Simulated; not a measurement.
An input (DFT with PBE-D3(BJ), PAW potentials and a 420 eV plane-wave cutoff, spin-orbit coupling left out):

Input:
```yaml
crystal:
  lattice:
    - [3.8370913433, 0, 0.0767418269]
    - [0, 3.8370913433, 0]
    - [0.0951762414, 0, 4.7588120713]
  atoms:
    - { symbol: Sn, position: [0.5, 0, 0.7565682442] }
    - { symbol: Sn, position: [0, 0.5, 0.2434317558] }
    - { symbol: O, position: [0.5, 0.5, 0] }
    - { symbol: O, position: [0, 0, 0] }
basis: { ecutwfc: 420, ecutrho_ratio: 4, xc_grid: 2, fft_grid_basis: typed }
kpoints: { mp_grid: { grid: [12, 12, 10] } }
hamiltonian:
  xc: pbe
  dispersion: d3bj
  pseudopotentials: { kind: paw }
scf: { occupations: { method: fermi_dirac, width: 0.05 }, convergence: { dr2_threshold: 0.0000000004 } }
relax: { f_tol: 0.005, max_steps: 50 }
output: { forces: true, stress: true }
checkpoint: { write: state.ck, write_every: 1000 }
```

Question: Which symmetry and how many k-points will the program report, and about how many plane waves at Γ?

Answer: Space group P21/m (ITA 11) with 4 operations, k-points 434 of 1440, and 1377 plane waves at Γ.

The cells carry an imposed strain or load. No phonon test of stability was made. All final runs are without spin polarisation. The cell was made from SnO (space group P4/nmm, No. 129; layered, stacked along the Cartesian z axis) by this change: tensor shear ε_xz = +2.00 %.
